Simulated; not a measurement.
wurtzite GaP, (10-10) cell, strained to GaAs (GaP held in this type, which need not be the stable form; held in plane at the lattice of GaAs): strain +4.34 and +4.35 % in plane, -1.96 % along the normal after relaxing.

```yaml
crystal:
  lattice:
    - [4.05029, 0.00000, 0.00000]
    - [0.00000, 6.67414, 0.00000]
    - [0.00000, 0.00000, 6.59072]
  atoms:
    - { symbol: Ga, position: [0.00000, 0.00225, 0.99909] }
    - { symbol: P, position: [0.00000, 0.37375, 0.00683] }
    - { symbol: Ga, position: [0.50000, 0.50225, 0.16758] }
    - { symbol: P, position: [0.50000, 0.87375, 0.15984] }
    - { symbol: Ga, position: [0.50000, 0.00225, 0.49909] }
    - { symbol: P, position: [0.50000, 0.37375, 0.50683] }
    - { symbol: Ga, position: [0.00000, 0.50225, 0.66758] }
    - { symbol: P, position: [0.00000, 0.87375, 0.65984] }
```

Values marked by level come from PBE (plane waves to 420 eV, PAW); HSE06 (plane waves to 420 eV, PAW); HSE06 with spin-orbit coupling (plane waves to 420 eV, PAW). Geometries and values that name no level are of the first. Values not marked SOC have no spin–orbit coupling; PBE gaps are too small against experiment. Its k-point mesh 5×3×3, Fermi–Dirac width 0.01 eV. HSE06 ran on meshes of its own (5×3×3, 4×3×3); its edges and gaps are taken over the mesh and over extra points off it, mostly where PBE has its edges.

All levels ran on one geometry.

```json
[
 {"level": "HSE06", "mesh": "5×3×3", "gap (eV)": "1.58", "valence edge over the mean potential (eV)": "2.69", "conduction edge (eV)": "4.27"},
 {"level": "HSE06+SOC", "mesh": "4×3×3", "gap (eV)": "1.58", "valence edge over the mean potential (eV)": "2.70", "conduction edge (eV)": "4.28"}
]
```
